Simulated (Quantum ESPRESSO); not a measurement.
```xyz
2
Lattice="3.6144 0.0000 0.0000 0.0000 3.6144 0.0000 0.0000 0.0000 3.6144" Properties=species:S:1:pos:R:3 pbc="T T T"
Mg     0.0000     0.0000     0.0500
Sc     1.8072     1.8072     1.8072
```

Computed with PBEsol, PseudoDojo standard norm-conserving (PBESOL) pseudopotentials (plane waves; Quantum ESPRESSO).

The set-up and first iterations of a Quantum ESPRESSO log for MgSc (P4mm, 2 atoms in the cell):

```
     Message from routine iosys:
     BEWARE:  force calculation with tetrahedra (not recommanded)
     Message from routine iosys:
     BEWARE: stress calculation with tetrahedra (not recommanded)
     [opt_tetra]  Optimized tetrahedron method is used.
     G-vector sticks info
     --------------------
     sticks:   dense  smooth     PW     G-vecs:    dense   smooth      PW
     Sum        1265    1265    373                33641    33641    5449

     bravais-lattice index     =            6
     lattice parameter (alat)  =       6.8303  a.u.
     unit-cell volume          =     318.6521 (a.u.)^3
     number of atoms/cell      =            2
     number of atomic types    =            2
     number of electrons       =        21.00
     number of Kohn-Sham states=           15
     kinetic-energy cutoff     =      85.0000  Ry
     charge density cutoff     =     340.0000  Ry
     scf convergence threshold =      1.0E-10
   [... lines left out ...]
     Pseudo is Norm-conserving + core correction, Zval = 11.0
     Using radial grid of 1642 points,  6 beta functions with:

     atomic species   valence    mass     pseudopotential
     Mg               10.00    24.30500     Mg( 1.00)
     Sc               11.00    44.95590     Sc( 1.00)

      8 Sym. Ops. (no inversion) found

     point group C_4v (4mm)
     there are  5 classes
   Cartesian axes

     site n.     atom                  positions (alat units)
         1        Mg     tau(   1) = (   0.0000000   0.0000000   0.0138330  )
         2        Sc     tau(   2) = (   0.5000000   0.5000000   0.5000000  )

   Crystallographic axes

     site n.     atom                  positions (cryst. coord.)
         1        Mg     tau(   1) = (  0.0000000  0.0000000  0.0138330  )
         2        Sc     tau(   2) = (  0.5000000  0.5000000  0.5000000  )

     number of k points=    18 (tetrahedron method)
                       cart. coord. in units 2pi/alat
        k(    1) = (   0.0000000   0.0000000   0.0000000), wk =   0.0312500
        k(    2) = (   0.0000000   0.0000000   0.2500000), wk =   0.0625000
        k(    3) = (   0.0000000   0.0000000  -0.5000000), wk =   0.0312500
   [... 15 lines left out ...]

     Dense  grid:    33641 G-vectors     FFT dimensions: (  45,  45,  45)

     Initial potential from superposition of free atoms

     starting charge      20.9967, renormalised to      21.0000
     Self-consistent Calculation

     iteration #  1     ecut=    85.00 Ry     beta= 0.30

---- Real-time Memory Report at c_bands before calling an iterative solver
            73 MiB given to the printing process from OS
            44 MiB allocation reported by mallinfo(arena+hblkhd)
------------------

     Threshold (ethr) on eigenvalues was too large:
     Diagonalizing with lowered threshold

---- Real-time Memory Report at c_bands before calling an iterative solver
            77 MiB given to the printing process from OS
            46 MiB allocation reported by mallinfo(arena+hblkhd)
------------------

     total energy              =    -215.25419810 Ry
     estimated scf accuracy    <       0.01191691 Ry

     iteration #  2     ecut=    85.00 Ry     beta= 0.30

---- Real-time Memory Report at c_bands before calling an iterative solver
            85 MiB given to the printing process from OS
            56 MiB allocation reported by mallinfo(arena+hblkhd)
------------------

     total energy              =    -215.25424466 Ry
     estimated scf accuracy    <       0.00343963 Ry

     iteration #  3     ecut=    85.00 Ry     beta= 0.30

---- Real-time Memory Report at c_bands before calling an iterative solver
            85 MiB given to the printing process from OS
            57 MiB allocation reported by mallinfo(arena+hblkhd)
------------------

     total energy              =    -215.25417282 Ry
     estimated scf accuracy    <       0.00096209 Ry
```

### Question
How does the run end?

### Answer
The run ended unconverged after 100 iterations. It gives no final result for the task that was set. The log goes on:

```
   [... 95 blocks of this kind left out ...]

     iteration # 99     ecut=    85.00 Ry     beta= 0.30

---- Real-time Memory Report at c_bands before calling an iterative solver
            93 MiB given to the printing process from OS
            64 MiB allocation reported by mallinfo(arena+hblkhd)
------------------

     total energy              =    -215.25421791 Ry
     estimated scf accuracy    <       0.00000160 Ry

     iteration #100     ecut=    85.00 Ry     beta= 0.30

---- Real-time Memory Report at c_bands before calling an iterative solver
            93 MiB given to the printing process from OS
            64 MiB allocation reported by mallinfo(arena+hblkhd)
------------------

     total energy              =    -215.25421792 Ry
     estimated scf accuracy    <       0.00000067 Ry
     End of self-consistent calculation

     convergence NOT achieved after 100 iterations: stopping

   JOB DONE.
```

The starting cell comes from a database of computed structures (which also holds hypothetical and non-ambient phases and stackings), without a prior relaxation at this level. Its lattice was rescaled by up to half a per cent. One atom was moved a little off its site on purpose.

The run was DFT, PBEsol, plane waves, PseudoDojo standard norm-conserving (PBESOL) pseudopotentials. Main settings of its input:

| setting | value |
|---|---|
| ecutwfc | 85 Ry |
| occupations | tetrahedra_opt |
| potentials | {Mg: Mg.upf, Sc: Sc.upf} |
| K_POINTS | automatic 4 4 4 0 0 0 |
| conv_thr | 1e-10 Ry |
| mixing_beta | 0.3 |
